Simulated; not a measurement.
We consider wurtzite ZnTe (metastable phase), described by r²SCAN-D4 (PAW).

Settings: plane-wave cutoff 560 eV, 12×12×6 k mesh (along the axes of the cell as run), Fermi–Dirac smearing 0.01 eV, scalar-relativistic PAW data made under PBE.

Computed points:

| V (Å³/atom) | E − E_lowest (meV/atom) | P (GPa) |
|---|---|---|
| 27.090 | 7.76 | 2.287 |
| 27.655 | 1.87 | 1.080 |
| 28.219 | 0.00 | 0.000 |
| 28.783 | 1.74 | -0.968 |
| 29.348 | 6.70 | -1.835 |

**Question.** Estimate the bulk modulus from the pressures at 27.655 and 28.783 Å³/atom, and compare it with a fit to all energies.

**Answer.** B = −V dP/dV. Between V = 27.655 and 28.783 Å³/atom, dP/dV = (-0.968 − (1.080))/(28.783 − 27.655) = -1.82 GPa per Å³/atom; at the midpoint 28.219 Å³/atom this gives B ≈ 51.2 GPa. The third-order Birch–Murnaghan fit gives V0 = 28.219 Å³/atom, B0 = 51.1 GPa, B′ = 4.5, which lies within 1 % of that estimate.

Shape and atoms are relaxed at each volume.

Note: the bulk modulus comes from volumes at which shape and atoms were relaxed.

Spin–orbit coupling is not included.

The program is a quantum-chemistry and plane-wave code.
